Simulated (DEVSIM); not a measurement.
Device: illuminated In0.49Ga0.51P p-on-n cell, one wavelength, at 300 K.

Layer 1 from the left is In0.49Ga0.51P, thickness (μm) 0.160, Na (cm⁻³) 5.4e17, τn (s) 1.5e-10, τp (s) 2.9e-11, absorption coefficient (cm⁻¹) 5700. Layer 2 from the left is In0.49Ga0.51P, thickness (μm) 3.00, Nd (cm⁻³) 4.9e15, τn (s) 1.4e-9, τp (s) 1.4e-9, absorption coefficient (cm⁻¹) 5700.

Left contact: ohmic, minority electron recombination velocity 100 cm/s. Right contact: ohmic, minority hole recombination velocity 100 cm/s. Voltage is applied to the left contact. Recombination: SRH at mid-gap, radiative, Auger. Light enters at the left, 2.9e18 photons cm⁻² s⁻¹, one pass, no reflection. Mobility is μmin + (μ − μmin)/(1 + (N/Nref)^α).

This is a model device: material constants are rounded textbook-type values typed into the input, and sizes, dopings and lifetimes were drawn at random. Values at 300 K.

In0.49Ga0.51P: gap (eV) 1.89, affinity (eV) 4, permittivity 11.8, Nc (cm⁻³) 9e17, Nv (cm⁻³) 1.3e19, μn (cm²/Vs) 1500, μp (cm²/Vs) 80, μn,min 400, μp,min 15, Nref,n 2e16, Nref,p 1.5e17, αn 0.7, αp 0.8, B (cm³/s) 1e-10, Cn (cm⁶/s) 3e-30, Cp (cm⁶/s) 3e-30.

Model (solved in DEVSIM): 1D drift-diffusion, Boltzmann statistics, complete ionisation; no tunnelling, impact ionisation, image-force lowering or self-heating.

### Question
What does the simulation give for the open-circuit voltage, the fill factor, the potential step across the device at zero bias?

### Answer
open-circuit voltage 1.390 V; fill factor 0.69; potential step across the device at zero bias 1.673 V.
